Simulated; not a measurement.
Cell and atoms of molten B30C30: The frame is taken from the liquid, at a set temperature of 3200 K (mean kinetic temperature of the stretch 3418 K), run with the CHGNet potential and a short-range wall. The volume is set by the preparation, not predicted. It is a model cell: composition and starting density were chosen by hand, and all elements were melted together. Levels lie close to the Fermi energy in this frame, and no moments were tried. The stretch lasted under a few ps.

```
BC
1.0
    8.02468     0.00000     0.00000
    0.00000     8.02468     0.00000
    0.00000     0.00000     8.02468
B C
30 30
Cartesian
  6.14262   4.89304   4.12387
  2.23316   7.65503   5.91404
  7.91954   6.13018   0.54776
  0.86920   4.93928   4.46867
  0.22796   7.89070   3.24477
  0.94094   6.73200   6.59654
  7.62137   3.02788   4.47380
  5.79499   6.91139   1.47096
  7.39292   0.39778   7.99954
  6.15636   5.85900   5.89753
  4.31776   7.86680   4.05408
  7.21470   6.21389   2.10972
  4.93805   7.50306   6.10098
  5.05815   3.39260   1.59234
  7.89998   5.34512   6.62236
  0.60022   1.37157   3.64966
  1.42894   4.41713   3.01538
  0.94430   1.93326   2.03463
  2.61670   5.99575   6.07520
  2.55944   6.10002   0.54629
  6.58250   1.25990   1.71836
  0.27229   1.72606   6.58352
  4.99384   1.41139   7.06084
  7.09824   3.14273   1.78994
  3.60639   1.30720   4.39395
  3.35135   3.82380   1.32733
  5.18652   6.61815   0.08511
  6.78892   0.73461   6.03673
  4.31464   5.55909   2.74152
  6.80155   7.42140   4.01174
  6.07831   5.38966   7.59974
  2.70820   7.50509   4.48080
  3.92866   3.70328   6.08160
  2.40883   2.56706   1.45472
  5.73893   0.18088   0.78314
  7.83090   1.64860   5.05153
  2.96134   4.58628   6.39518
  6.28276   7.41544   5.76466
  0.39709   3.30894   2.64997
  0.76408   3.28979   6.93693
  4.87695   1.93414   4.70366
  1.72971   3.60647   7.85113
  7.41458   5.70688   3.52928
  1.02802   5.10370   0.21192
  0.44781   7.48261   7.78324
  5.26302   7.19027   3.10664
  2.04276   0.81885   3.49158
  6.24229   3.95367   0.79607
  3.69281   6.74534   7.76834
  3.60043   7.04106   6.45153
  5.05176   2.03072   0.71850
  0.17784   4.04152   5.72228
  1.33368   0.24704   6.67480
  5.87861   3.16093   4.31195
  5.15605   4.03328   3.15948
  7.78482   1.33931   0.98116
  4.49356   2.55161   6.03066
  1.61423   7.42522   3.58538
  3.58615   1.91001   1.01571
  2.93413   5.14324   2.08174
```

These are PBE, scalar-relativistic without spin-orbit coupling (plane waves to 420 eV, PAW) values and carry that method's errors. Sampling: one k-point at (1/4, 1/4, 1/4); Fermi-Dirac width 0.1 eV; no spin polarisation. One k-point is coarse where levels lie close to the Fermi energy, as here: forces can move by some tenths of an eV/Å on a denser mesh.

Q: What static pressure (without the ions' kinetic part) does the frame have on this sampling and cutoff?

A: -0.49 GPa

Q: Which atoms bear the largest forces, and how large is the r.m.s. force component?

A: C53 (11.59 eV/Å along [-0.67, 0.46, 0.58]), C56 (8.24 eV/Å along [0.71, 0.56, 0.42]), B8 (7.55 eV/Å along [-0.08, -0.01, 1.00]), C33 (7.51 eV/Å along [-0.66, 0.72, 0.24]), B2 (7.33 eV/Å along [0.74, -0.51, -0.44]), C38 (6.49 eV/Å along [0.62, -0.43, -0.66]), C57 (5.90 eV/Å along [0.33, -0.92, 0.20]), C40 (5.81 eV/Å along [-0.26, -0.75, -0.61]). The r.m.s. component is 2.32 eV/Å.
